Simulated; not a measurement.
zinc blende CdS, (001) cell, strained to CdSe +3.0% (CdS held in this type, which need not be the stable form; held in plane at the lattice of CdSe strained by +3 %): strain +7.71 and +7.71 % in plane, -11.79 % along the normal after relaxing.

```xyz
4
Lattice="4.5131 0.0000 0.0000 0.0000 4.5131 0.0000 0.0000 0.0000 5.2271" Properties=species:S:1:pos:R:3 pbc="T T T"
Cd     0.0000     0.0000     0.0000
S      2.2566     0.0000     1.3068
Cd     2.2566     2.2566     2.6136
S      0.0000     2.2566     3.9203
```

Levels used, each named beside its values: PBE (plane waves to 420 eV, PAW); r2SCAN (plane waves to 500 eV, PAW); PBE with spin-orbit coupling (plane waves to 420 eV, PAW); HSE06 (plane waves to 420 eV, PAW); HSE06 with spin-orbit coupling (plane waves to 420 eV, PAW). Geometries and values that name no level are of the first. Values not marked SOC have no spin–orbit coupling; PBE gaps are too small against experiment. Its k-point mesh 7×7×6, Fermi–Dirac width 0.01 eV. HSE06 ran on meshes of its own (5×5×4, 4×4×3); its edges and gaps are taken over the mesh and over extra points off it, mostly where PBE has its edges.

All levels ran on one geometry.

```csv
level,mesh,gap (eV),valence edge over the mean potential (eV),conduction edge (eV)
PBE,7×7×6,0.67,0.93,1.60
r2SCAN,7×7×6,1.12,0.67,1.79
HSE06,5×5×4,…,…,…
PBE+SOC,7×7×6,0.66,0.93,1.60
HSE06+SOC,4×4×3,…,…,…
```

**Question.** What belongs in the gaps?

**Answer.** 
- HSE06, gap (eV): 1.65
- HSE06, valence edge over the mean potential (eV): 0.30
- HSE06, conduction edge (eV): 1.95
- HSE06+SOC, gap (eV): 1.65
- HSE06+SOC, valence edge over the mean potential (eV): 0.31
- HSE06+SOC, conduction edge (eV): 1.96
